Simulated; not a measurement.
Consider YOF (space group P4/nmm, No. 129; a = 3.811 Å, c = 5.421 Å; a cell from a computed database, its experimental status unchecked).

Now apply this change: every lattice vector is stretched by 2.31 %, atoms relaxed at fixed cell.

Levels (PAW): PBEsol (420 eV, no spin-orbit coupling); PBEsol+SOC (420 eV, spin-orbit coupling included).

The geometry is relaxed with PBEsol.

| Item | Result |
|---|---|
| PBEsol electron mass | 0.60 mₑ along c, 0.46 mₑ across (at Γ) |
| PBEsol lowest conduction level above the VBM at special points | Γ 4.80 eV; M 5.10 eV; A 5.45 eV; X 5.46 eV |
| PBEsol smallest direct gap | 5.03 eV |

Problem. How does going to PBEsol+SOC change the electron mass, lowest conduction level above the VBM at special points and smallest direct gap?

Solution. The electron mass is still 0.60 mₑ along c, 0.46 mₑ across (at Γ); the lowest conduction level above the VBM at special points remains Γ 4.80 eV; M 5.10 eV; A 5.45 eV; X 5.46 eV; the smallest direct gap shrinks by 0.02 eV to 5.01 eV.

Single points use the geometry relaxed with PBEsol. Differences between runs with and without spin-orbit coupling are approximate. The cells carry an imposed strain or load. Masses are band curvatures over ±0.01 Å⁻¹ around the edge. Whether these cells are dynamically stable was not tested.
